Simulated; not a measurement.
cubic perovskite KTaO3, (001) cell, strained to SrTiO3 (untilted and non-polar, as the cell's symmetry holds it, where a distortion can lie lower; held in plane at the lattice of SrTiO3): strain -2.19 and -2.19 % in plane, +0.83 % along the normal after relaxing.

```xyz
5
Lattice="3.9365 0.0000 0.0000 0.0000 3.9365 0.0000 0.0000 0.0000 4.0582" Properties=species:S:1:pos:R:3 pbc="T T T"
K      0.0000     0.0000     0.0000
O      1.9682     1.9682     0.0000
Ta     1.9682     1.9682     2.0291
O      1.9682     0.0000     2.0291
O      0.0000     1.9682     2.0291
```

Levels used, each named beside its values: PBE (plane waves to 420 eV, PAW); r2SCAN (plane waves to 500 eV, PAW); PBE with spin-orbit coupling (plane waves to 420 eV, PAW); HSE06 (plane waves to 420 eV, PAW). Geometries and values that name no level are of the first. Values not marked SOC have no spin–orbit coupling; the runs are not spin-polarised; PBE gaps are too small against experiment. Its k-point mesh 8×8×8, Fermi–Dirac width 0.01 eV. HSE06 ran on meshes of its own (5×5×5); its edges and gaps are taken over the mesh and over extra points off it, mostly where PBE has its edges.

All levels ran on one geometry.

| level | mesh | gap (eV) | valence edge over the mean potential (eV) | conduction edge (eV) |
|---|---|---|---|---|
| PBE | 8×8×8 | 2.21 | 4.09 | 6.30 |
| r2SCAN | 8×8×8 | 2.62 | 3.71 | 6.32 |
| HSE06 | 5×5×5 | … | … | … |
| PBE+SOC | 8×8×8 | 2.07 | 4.09 | 6.16 |

### Question
What belongs in the gaps?

### Answer

- HSE06, gap (eV): 3.53
- HSE06, valence edge over the mean potential (eV): 2.99
- HSE06, conduction edge (eV): 6.52
